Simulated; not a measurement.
Start from TiO₂ in the anatase structure (space group I4_1/amd, No. 141; a = 3.770 Å, c = 9.552 Å). Axes: x, y, z lie along a, b, c of the conventional cell.

It is then changed as follows: the symmetric strain tensor [-0.0263 0.0080 -0.0065; 0.0080 0.0073 0.0012; -0.0065 0.0012 0.0007], atoms relaxed at fixed cell.

Levels (PAW): PBEsol (420 eV, no spin-orbit coupling); r2SCAN (500 eV, no spin-orbit coupling); HSE06 (420 eV, no spin-orbit coupling).

At the geometry relaxed with PBEsol, these levels gave the following band gaps, in shuffled order: (a) 2.18 eV, (b) 3.74 eV, (c) 2.62 eV.

### Question
Match each gap to its level.

### Answer
(a) PBEsol; (b) HSE06; (c) r2SCAN.

Single points use the geometry relaxed with PBEsol. HSE06 gaps are upper bounds (no full band path). No phonon test of stability was made. The base started in C2/c and relaxed to I4_1/amd at this level. The final runs are not spin-polarised.
